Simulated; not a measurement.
Consider Br vacancy in KBr (Fm-3m), charge state +1. The step: one Br atom jumps into the vacancy from a nearby Br site; the atom moves 4.53 Å along (0.00, 0.48, 0.48) of the unit cell; the moving atom starts with neighbours 2 K at 3.30, 2 K at 3.37, 2 K at 3.42 Å and ends with 2 K at 3.30, 2 K at 3.37, 2 K at 3.42 Å. A PBE band (plane-wave PAW, the Γ point alone, 64 host sites, 24 SCF runs with any check of the saddle's order, static, no finite-size correction) gives a forward barrier of 0.61 eV. The saddle point's order was not checked, and it lies on a symmetry element of the cell, where a band can be held. The charge state is imposed; whether it is stable for some Fermi level was not computed. Forms of the defect that were not tried may lie lower.

Single points at the band's start and saddle point can refine it. Rough cost of one point, in units of the band's mean SCF on the same machine:

```tsv
Level	Cost of one point
PBE, a 2×2×2 k-point mesh shifted by half a step	about 10
r2SCAN at 500 eV, the Γ point alone	about 4
```

### Question
Which of these move the barrier by more than 0.1 eV, and how far does each move it?

### Answer
Not one does. PBE, a 2×2×2 k-point mesh shifted by half a step: +0.01 eV; r2SCAN at 500 eV, the Γ point alone: +0.05 eV. Each functional is compared with PBE at the same k-points.

The program is a code for electronic structure.
